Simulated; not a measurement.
TiC (rock salt; ideal stoichiometry), cell Ti32C32, started from the crystal [in the run: it stayed crystalline; mean temperature 2202 K (target 2120 K); under uneven stress (diagonal components 1.1 GPa apart)]; MD at a mean temperature of 2202 K and a mean pressure of 0.4 GPa, 3.2 ps sampled (in preparation the cell's shape was held), k-points: one point, (1/4, 1/4, 1/4), no spin polarisation or spin-orbit coupling.

Prepared at the same level. The single k-point off the zone centre breaks the cell's symmetry and adds a spurious shear stress. The cell wasn't fully relaxed to the target pressure: the run's mean is 0.4 GPa. On the run's last frame a denser k-mesh moved the forces by 0.112 eV/Å rms, the static pressure by -0.21 GPa and the free energy by -8 meV/atom, which is about how far such values are converged. Warnings of the run: stress scf threshold loose, symmetry auto disabled.

Question: What is the computed Ti-C-Ti angle; first peak of g(C-C) (PBE)?

Answer: 
The Ti-C-Ti angle comes out as mean 106°, spread 33°, most frequent near 88° and the first peak of g(C-C) comes out as 3.11 Å, height 4.5.
